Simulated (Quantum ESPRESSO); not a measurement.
# A series of runs on P3Ir (Im-3, 16 atoms in the cell)

```xyz
16
Lattice="4.0850 4.0850 4.0850 -4.0850 4.0850 4.0850 -4.0850 -4.0850 4.0850" Properties=species:S:1:pos:R:3 pbc="T T T"
P     -5.2733     1.1343     0.0000
P      1.1883     2.9507     4.0850
P     -2.8967     1.1343     0.0000
P     -1.1883     2.9507     4.0850
P     -1.1343     0.0000     5.2733
P     -2.9507     4.0850    -1.1883
P     -1.1343     0.0000     2.8967
P     -2.9507     4.0850     1.1883
P      0.0000     5.2733     1.1343
P     -4.0850    -1.1883     2.9507
P      0.0000     2.8967     1.1343
P     -4.0850     1.1883     2.9507
Ir     2.0425     2.0425     2.0425
Ir    -2.0425     2.0425    -2.0425
Ir    -2.0425     2.0425     2.0425
Ir    -2.0425    -2.0425     2.0425
```

Base run A: PBEsol, PseudoDojo standard norm-conserving (PBESOL) pseudopotentials (Quantum ESPRESSO), self-consistent single point.

Its settings: ecutwfc = 70 Ry; occupations = smearing; smearing = marzari-vanderbilt; degauss = 0.0036749 Ry; potentials = {P: P.upf, Ir: Ir.upf}; K_POINTS = automatic 3 3 3 0 0 0; conv_thr = 1e-11 Ry; mixing_beta = 0.7.

The starting cell comes from a database of computed structures (which also holds hypothetical and non-ambient phases and stackings), without a prior relaxation at this level. Its lattice was rescaled by a random factor within 2.5 % of one. Spin-orbit coupling is off. Spin polarisation is off. In the base run, with a pressure of about -10 GPa the cell is away from its equilibrium volume at this level.

ΔF is the free energy per atom less that of run A. A dash stands where there is no value to compare (another energy zero or no entropy term, no result, no spin, no clean gap, or a mesh too coarse for one). 

| run | degauss | ΔF (meV/atom) | pressure (GPa) | largest force (eV/Å) | gap on the mesh (eV) | TS (meV/atom) | ending |
|---|---|---|---|---|---|---|---|
| A | 0.0036749 Ry | 0.00 | -9.79 | 0.317 | 0.167 | 0.0 | converged |
| B | 0.0018375 Ry | -0.02 | -9.79 | 0.317 | 0.167 | 0.0 | converged |
| C | 0.0147 Ry | – | – | – | – | – | not converged |
| D | 0.036749 Ry | 1.29 | -9.79 | 0.304 | – | -2.4 | converged |

Run D against A: The free energy goes up by 1.3 meV/atom, the pressure stays at -9.79 GPa and the largest force goes from 0.317 to 0.304 eV/Å.

Run B against A: The free energy hardly moves (within 1 meV/atom), the pressure stays at -9.79 GPa, the largest force stays at 0.317 eV/Å and the gap on the mesh stays at 0.167 eV.

Left out of this page: 1 run of the series unsound by tests on forces, stress, charge or solver warnings.
